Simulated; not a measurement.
For Ge (model structure, started from the C4 type, I4₁32, No. 214, 4 atoms in the cell), PBE (PAW) gives:

* **lattice constant a**: 6.922 Å
* **cohesive energy**: 2.85 eV/atom

Task: What does r²SCAN (plane waves, PAW) give for the same quantities?

Result: 
- lattice constant a: 6.777 Å (drops by 2.1 %)
- cohesive energy: 2.85 eV/atom (stays essentially unchanged)

Changes are worked out from the printed values.

Unless a cell is named, each level is at its own relaxed cell (PBE 41.46, r²SCAN 38.91 Å³/atom).

The program's density-functional and Hartree–Fock values are scalar-relativistic unless marked +SOC, with PAW data made under PBE.

A model structure was made by putting elements into a prototype or built by hand; it is no filed structure, need not be a known phase, and can be a saddle point held by its symmetry.
